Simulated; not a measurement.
```yaml
crystal:
  lattice:
    - [3.44538, 0.00000, 0.00000]
    - [-1.72269, 2.98379, 0.00000]
    - [0.00000, 0.00000, 59.22239]
  atoms:
    - { symbol: Be, position: [0.00000, 0.00000, 0.99999] }
    - { symbol: S, position: [0.00000, 0.00000, 0.03580] }
    - { symbol: Be, position: [0.66667, 0.33333, 0.04773] }
    - { symbol: S, position: [0.66667, 0.33333, 0.08336] }
    - { symbol: Be, position: [0.33333, 0.66667, 0.09526] }
    - { symbol: S, position: [0.33333, 0.66667, 0.13091] }
    - { symbol: Be, position: [0.00000, 0.00000, 0.14280] }
    - { symbol: S, position: [0.00000, 0.00000, 0.17845] }
    - { symbol: Be, position: [0.66667, 0.33333, 0.19043] }
    - { symbol: S, position: [0.66667, 0.33333, 0.22625] }
    - { symbol: Be, position: [0.00000, 0.00000, 0.23817] }
    - { symbol: S, position: [0.00000, 0.00000, 0.27380] }
    - { symbol: Be, position: [0.33333, 0.66667, 0.28570] }
    - { symbol: S, position: [0.33333, 0.66667, 0.32135] }
    - { symbol: Be, position: [0.66667, 0.33333, 0.33332] }
    - { symbol: S, position: [0.66667, 0.33333, 0.36914] }
    - { symbol: Be, position: [0.33333, 0.66667, 0.38106] }
    - { symbol: S, position: [0.33333, 0.66667, 0.41670] }
    - { symbol: Be, position: [0.00000, 0.00000, 0.42859] }
    - { symbol: S, position: [0.00000, 0.00000, 0.46424] }
    - { symbol: Be, position: [0.66667, 0.33333, 0.47614] }
    - { symbol: S, position: [0.66667, 0.33333, 0.51179] }
    - { symbol: Be, position: [0.33333, 0.66667, 0.52376] }
    - { symbol: S, position: [0.33333, 0.66667, 0.55958] }
    - { symbol: Be, position: [0.66667, 0.33333, 0.57150] }
    - { symbol: S, position: [0.66667, 0.33333, 0.60714] }
    - { symbol: Be, position: [0.00000, 0.00000, 0.61903] }
    - { symbol: S, position: [0.00000, 0.00000, 0.65468] }
    - { symbol: Be, position: [0.33333, 0.66667, 0.66666] }
    - { symbol: S, position: [0.33333, 0.66667, 0.70247] }
    - { symbol: Be, position: [0.00000, 0.00000, 0.71439] }
    - { symbol: S, position: [0.00000, 0.00000, 0.75003] }
    - { symbol: Be, position: [0.66667, 0.33333, 0.76192] }
    - { symbol: S, position: [0.66667, 0.33333, 0.79758] }
    - { symbol: Be, position: [0.33333, 0.66667, 0.80947] }
    - { symbol: S, position: [0.33333, 0.66667, 0.84512] }
    - { symbol: Be, position: [0.00000, 0.00000, 0.85710] }
    - { symbol: S, position: [0.00000, 0.00000, 0.89291] }
    - { symbol: Be, position: [0.33333, 0.66667, 0.90484] }
    - { symbol: S, position: [0.33333, 0.66667, 0.94047] }
    - { symbol: Be, position: [0.66667, 0.33333, 0.95236] }
    - { symbol: S, position: [0.66667, 0.33333, 0.98801] }
```

Method: PBE (plane waves to 420 eV, PAW). Spin–orbit coupling is left out; PBE gaps are too small against experiment. Its k-point mesh 9×9×1, Fermi–Dirac width 0.01 eV.

Question: Which polytype is this, and how does it compare with the cubic form?

Answer: BeS 21R (hccchcc), stacking ACBACABCBACBCABACBABC, hexagonality 29 %, space group R3m (a stacking that need not occur in nature); +1.5 meV/atom against 3C, layer spacing over a = 0.8185 (ideal 0.8165).
